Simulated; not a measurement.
Starting structure for the (111)A surface of zinc-blende InP, In-terminated, 2x2 with 2 H on 4 top atoms (bottom of the slab: 3 H on 4 bottom sites).

```yaml
crystal:
  lattice:
    - [8.42871, 0.00000, 0.00000]
    - [-4.21436, 7.29948, 0.00000]
    - [0.00000, 0.00000, 30.50000]
  atoms:
    - { symbol: P, position: [0.00000, 0.00000, 0.31093] }
    - { symbol: P, position: [0.50000, 0.00000, 0.31093] }
    - { symbol: P, position: [0.00000, 0.50000, 0.31093] }
    - { symbol: P, position: [0.50000, 0.50000, 0.31093] }
    - { symbol: In, position: [0.33333, 0.16667, 0.33913] }
    - { symbol: In, position: [0.83333, 0.16667, 0.33913] }
    - { symbol: In, position: [0.33333, 0.66667, 0.33913] }
    - { symbol: In, position: [0.83333, 0.66667, 0.33913] }
    - { symbol: P, position: [0.33333, 0.16667, 0.42375] }
    - { symbol: P, position: [0.83333, 0.16667, 0.42375] }
    - { symbol: P, position: [0.33333, 0.66667, 0.42375] }
    - { symbol: P, position: [0.83333, 0.66667, 0.42375] }
    - { symbol: In, position: [0.16667, 0.33333, 0.45195] }
    - { symbol: In, position: [0.66667, 0.33333, 0.45195] }
    - { symbol: In, position: [0.16667, 0.83333, 0.45195] }
    - { symbol: In, position: [0.66667, 0.83333, 0.45195] }
    - { symbol: P, position: [0.16667, 0.33333, 0.53657] }
    - { symbol: P, position: [0.66667, 0.33333, 0.53657] }
    - { symbol: P, position: [0.16667, 0.83333, 0.53657] }
    - { symbol: P, position: [0.66667, 0.83333, 0.53657] }
    - { symbol: In, position: [0.00000, 0.00000, 0.56477] }
    - { symbol: In, position: [0.50000, 0.00000, 0.56477] }
    - { symbol: In, position: [0.00000, 0.50000, 0.56477] }
    - { symbol: In, position: [0.50000, 0.50000, 0.56477] }
    - { symbol: P, position: [0.00000, 0.00000, 0.64939] }
    - { symbol: P, position: [0.50000, 0.00000, 0.64939] }
    - { symbol: P, position: [0.00000, 0.50000, 0.64939] }
    - { symbol: P, position: [0.50000, 0.50000, 0.64939] }
    - { symbol: In, position: [0.33333, 0.16667, 0.67759] }
    - { symbol: In, position: [0.83333, 0.16667, 0.67759] }
    - { symbol: In, position: [0.33333, 0.66667, 0.67759] }
    - { symbol: In, position: [0.83333, 0.66667, 0.67759] }
    - { symbol: H, position: [0.00000, 0.00000, 0.26372] }
    - { symbol: H, position: [0.50000, 0.00000, 0.26372] }
    - { symbol: H, position: [0.00000, 0.50000, 0.26372] }
    - { symbol: H, position: [0.33333, 0.16667, 0.73628] }
    - { symbol: H, position: [0.83333, 0.16667, 0.73628] }
```

Calculation: PBE (plane waves to 420 eV, PAW).

Slab: 37 atoms, 14.4 Å thick at the start with caps and adatoms; k 3x3x1, smearing 0.025 eV, dipole-corrected; 8 atoms held, the rest relaxed; no symmetry held; spin-polarised, no spin-orbit, no U. Held atoms (counted from 1): 9, 10, 11, 12, 13, 14, 15, 16.

Problem. Which atoms move most when this structure relaxes, how far, and what energy is gained?

Solution. the energy falls by 0.82 eV. It is one candidate, not shown to be the stable structure of the face. Moves over a fifth of the largest (Å, atoms counted from 1):

| atom | Δx | Δy | Δz |
|---|---|---|---|
| In32 | 0.00 | 0.00 | -0.55 |
| P4 | 0.00 | 0.00 | -0.34 |
| H34 | 0.03 | 0.01 | 0.20 |
| H35 | 0.00 | -0.03 | 0.19 |
| In5 | 0.00 | 0.19 | 0.00 |
| In7 | 0.17 | -0.10 | 0.00 |
| In8 | -0.17 | -0.09 | 0.00 |
| H33 | -0.02 | 0.01 | 0.18 |
| P2 | -0.03 | -0.02 | 0.18 |
| P3 | 0.00 | 0.03 | 0.18 |
| P1 | 0.03 | -0.02 | 0.17 |
| In29 | 0.04 | -0.04 | 0.13 |
| In30 | -0.04 | -0.04 | 0.13 |
| In31 | 0.00 | 0.06 | 0.13 |

Path of the relaxation:

```csv
step,E − E_final (eV)
1,0.824
3,0.155
4,0.146
6,0.145
7,0.143
9,0.066
10,0.003
12,0.000
```
